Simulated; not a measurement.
An unnamed-code run: BP with a change (electrons 7.0×10^20 cm⁻³); unnamed-code r2SCAN, without spin-orbit coupling.

Input:

Unnamed-code input:
```yaml
crystal:
  lattice:
    - [0, 2.2682844615, 2.2682844615]
    - [2.2682844615, 0, 2.2682844615]
    - [2.2682844615, 2.2682844615, 0]
  atoms:
    - { symbol: P, position: [0.75, 0.75, 0.75] }
    - { symbol: B, position: [0, 0, 0] }
basis: { ecutwfc: 500, ecutrho_ratio: 4, xc_grid: 4, fft_grid_basis: typed }
kpoints: { mp_grid: { grid: [29, 29, 29] } }
hamiltonian:
  xc: r2scan
  dispersion: none
  pseudopotentials: { kind: paw }
total_charge: -0.016339
scf: { occupations: { method: fermi_dirac, width: 0.0259 }, convergence: { dr2_threshold: 0.0000000002 } }
relax: { f_tol: 0.005, max_steps: 30 }
output: { forces: true, stress: true }
checkpoint: { write: state.ck, write_every: 1000 }
```

Output:

```
Relaxation: its limit of steps is 30 (relax.max_steps)
WARN dft: RAYON_NUM_THREADS=1 ignored (pool sized by the plan → 1); use --threads N
Pseudopotentials: kind: paw
Pseudopotential: P, paw, valence charge 5
Pseudopotential: B, paw, valence charge 3
Functional definition: r2SCAN
Crystal: 2 atoms, lattice volume = 23.341 Å³
Basis set: ecut = 500 eV, 609 PW (Γ), exchange–correlation on 96×96×96 points (64 copies of the dense FFT grid, shifted against one another)
Bands: 9, of which v1, the nominal top of the filled ones, is band 4 counted from 1 (3 counted from 0)
Symmetry: 24 space group operations
Space group: F-43m (ITA 216), of the structure as read, at distance tolerance 2.9e-5 Å
k-points: 680 of 24389 (time reversal used)
PAW frozen core: P, regenerated for the run's functional
PAW frozen core: B, regenerated for the run's functional
Initial density: superposition of atomic densities (neutral atoms scaled as one to the charged cell's electrons …
Initial wavefunctions: pseudopotential atomic-orbital guess
Eigensolver: davidson
Functional: x = r2scan, c = r2scan; τ floored in thin density (d = 2e-4 eV/Å³)
SCF iter   1: F=—  HF=-916.475522 eV  |F-HF|=—  |Δ(HF+E_count)|=         —  Δρ=4.41e-3  dr2=2.70e-3  dr2_τ=1.31e-1  ethr=1.77e-3  ⟨swp⟩=6.3  Hψ=55790  notcnv=0
all-band conjugate gradients solve this SCF's bands
preconditioner: auto → none
SCF iter   2: F=—  HF=-916.511509 eV  |F-HF|=—  |Δ(HF+E_count)|=   3.60e-2  Δρ=2.88e-3  dr2=9.48e-4  dr2_τ=4.09e-5  ethr=3.36e-5  ⟨swp⟩=3.0  Hψ=18932  notcnv=0  defer=594
SCF iter   3: F=—  HF=-916.511617 eV  |F-HF|=—  |Δ(HF+E_count)|=   1.07e-4  Δρ=8.07e-4  dr2=1.96e-4  dr2_τ=1.31e-5  ethr=1.18e-5  ⟨swp⟩=2.9  Hψ=9923  notcnv=0  defer=594
SCF iter   4: F=—  HF=-916.511555 eV  |F-HF|=—  |Δ(HF+E_count)|=   6.15e-5  Δρ=1.83e-4  dr2=4.63e-6  dr2_τ=4.17e-7  ethr=2.45e-6  ⟨swp⟩=2.6  Hψ=8182  notcnv=0  defer=594
SCF iter   5: F=—  HF=-916.511555 eV  |F-HF|=—  |Δ(HF+E_count)|=   2.61e-7  Δρ=3.37e-5  dr2=1.06e-7  dr2_τ=1.39e-8  ethr=5.78e-8  ⟨swp⟩=2.2  Hψ=8254  notcnv=0  defer=594
SCF iter   6: F=—  HF=-916.511555 eV  |F-HF|=—  |Δ(HF+E_count)|=   1.08e-7  Δρ=5.86e-6  dr2=3.56e-9  dr2_τ=2.36e-10  ethr=1.32e-9  ⟨swp⟩=2.0  Hψ=8273  notcnv=0  defer=594
SCF iter   7: F=—  HF=-916.511555 eV  |F-HF|=—  |Δ(HF+E_count)|=   3.03e-9  Δρ=2.02e-6  dr2=4.69e-10  dr2_τ=1.75e-11  ethr=4.45e-11  ⟨swp⟩=2.0  Hψ=8268  notcnv=0  defer=594
SCF iter   8: F=-916.511555 eV  HF=-916.511555 eV  |F-HF|=5.12e-12  |Δ(HF+E_count)|=  2.51e-10  Δρ=3.81e-7  dr2=1.72e-11  dr2_τ=5.57e-13  ethr=2.49e-12  ⟨swp⟩=4.6  Hψ=17583  notcnv=0
SCF 1 converged in 8 iterations: F = -916.511555 eV  dr2 = 1.72e-11
relax step   1: F+E_penalty+E_count = -916.51155543 eV  Δ(F+E_penalty+E_count) = +0.000e0 eV  max|allowed force component| = 4.071e-16 eV/Å  Δτ_max = 0.0000 Å  (8 SCF iters, accepted)
Crystal: 2 atoms, lattice volume = 23.341 Å³
Initial density: handed on by an earlier stage of this run
Initial wavefunctions: those handed on with the density
iter 1 solved again at ethr=1.00e-12 eV; its pass at ethr=3.10e-3 eV (dr2=1.72e-11 eV) is discarded
SCF iter   1: F=—  HF=-916.511555 eV  |F-HF|=—  |Δ(HF+E_count)|=         —  Δρ=3.81e-7  dr2=1.72e-11  dr2_τ=5.56e-13  ethr=1.00e-12  ⟨swp⟩=2.1  Hψ=54314  notcnv=0  defer=240
preconditioner: auto → none
SCF iter   2: F=-916.511555 eV  HF=-916.511555 eV  |F-HF|=2.27e-12  |Δ(HF+E_count)|=  4.55e-12  Δρ=1.90e-7  dr2=3.61e-12  dr2_τ=9.52e-14  ethr=1.00e-12  ⟨swp⟩=3.4  Hψ=14621  notcnv=0
SCF 2 converged in 2 iterations: F = -916.511555 eV  dr2 = 3.61e-12
the relaxation is at rest under the 24 symmetry operations that the run kept from its start: a minimum is not shown …
SCF converged after 2 iterations
Free energy (F): -916.511555 eV
Harris-Foulkes:  -916.511555 eV  (|F-HF|=2.27e-12)
Internal energy: -916.511294 eV  (E = F + TS)
E sigma→0 (E₀):  -916.511425 eV
Entropy (-TS):   -0.000262 eV (-0.131 meV/atom)
Fermi energy:    10.840961 eV
--- Per-component energies (eV) ---
  E_band       = 19.262774
  E_kinetic    = 121.758918
  E_local      = -66.712268  (includes V_loc(G=0)·N_el)
  E_nonlocal   = 44.216433
  E_hartree    = 17.031646
  E_xc         = -91.273022
  E_vxc        = -108.384148  (∫ρ·V_xc dr)
  E_paw        = -655.842139  (= ΣΔE_a)
  E_vpaw       = -10.628367  (= ΣTr[D̂ρ^β])
  E_aug_tail   = -0.000001  (compensation charges beyond the density's cutoff)
  E_vtau       = 4.948914  (kinetic-family band-sum trace: ∫τ·v_τ [+ j·A + Jᵃ·Aᵃ] dr)
  E_ewald      = -285.581577
  E_core_change = -0.109284  (= ΣΔE_core)
  E_smearing   = -0.000262  (= −TS)
  E_closure    = -0.000000  (closes the sum)
  E_deformation_potential = -0.265632  (in the stress; not in F)
  Σ components = -916.511555   (vs F -916.511555, Δ=0.00e0)
  [band-id]    e_kinetic+e_local+e_nonlocal+2·e_hartree+e_vxc+e_vpaw+e_augmentation_tail+e_vtau = 19.262773   (vs E_band 19.262774, Δ=-6.69e-7)
--- Forces (eV/Å), atoms counted from 1 ---
  atom   1  P      0.00000000     0.00000000     0.00000000
  atom   2  B     -0.00000000    -0.00000000     0.00000000
  max |Σ_I F_I| component: 2.78e-16 eV/Å
--- Stress (GPa, compression-positive) ---
       -0.442899       0.000000       0.000000
        0.000000      -0.442899       0.000000
       -0.000000       0.000000      -0.442899
  P = ⅓ Tr σ = -0.4429 GPa (-4.429 kbar)
  The stress holds the Pulay correction. Without it, at fixed plane waves, as pw.x and ABINIT print it: P = -0.4631 GPa
  The stress includes no estimate of the error left by incomplete SCF convergence: none is made for charged cells with PAW potentials.
--- Band table ---
  band table: none
--- Relaxed structure (1 steps of the walk, 1 accepted, 0 SCFs on fresh bases) ---
  F+E_penalty+E_count = -916.51155543 eV   max|allowed force component| = 4.071e-16 eV/Å
  atoms:
    - { symbol: P, position: [0.7499999999999999, 0.7499999999999999, 0.7499999999999999] }
    - { symbol: B, position: [0.0, 0.0, 0.0] }
```

Carriers are added with a uniform compensating background; total energy and stress of such cells depend on the potential's zero and are not compared. Relaxations can't break the symmetry they start with, and stability was not tested.
